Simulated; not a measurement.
We consider Ti2N (P4₂/mnm, No. 136, 6 atoms in the cell; start mp-8282), described by PBEsol (plane waves, PAW).

Settings: plane-wave cutoff 520 eV, 12×12×18 k mesh (along the axes of the cell as run), Fermi–Dirac smearing 0.05 eV, no spin polarisation, scalar-relativistic PAW data made under PBE.

Cell (relaxed at this level):

```yaml
crystal:
  lattice:
    - [4.90268, 0.00000, 0.00000]
    - [0.00000, 4.90268, 0.00000]
    - [0.00000, 0.00000, 3.00310]
  atoms:
    - { symbol: Ti, position: [0.79704, 0.20296, 0.50000] }
    - { symbol: Ti, position: [0.20296, 0.79704, 0.50000] }
    - { symbol: Ti, position: [0.29704, 0.29704, 0.00000] }
    - { symbol: Ti, position: [0.70296, 0.70296, 0.00000] }
    - { symbol: N, position: [0.50000, 0.50000, 0.50000] }
    - { symbol: N, position: [0.00000, 0.00000, 0.00000] }
```

Task: Give the computed bulk modulus B0.

Result: 
* **bulk modulus B0**: 219 GPa

Note: the run has no spin polarisation, so it can have missed a magnetic state; the bulk modulus is −V dP/dV from two relaxed cells at ±2 % in volume; the relaxation could not lower the start's symmetry, so the cell can be a saddle point above a distorted one.

It cost around 4 core-minutes (rough) of CPU time.

A start named mp-… is a Materials Project structure, which need not be a measured phase.
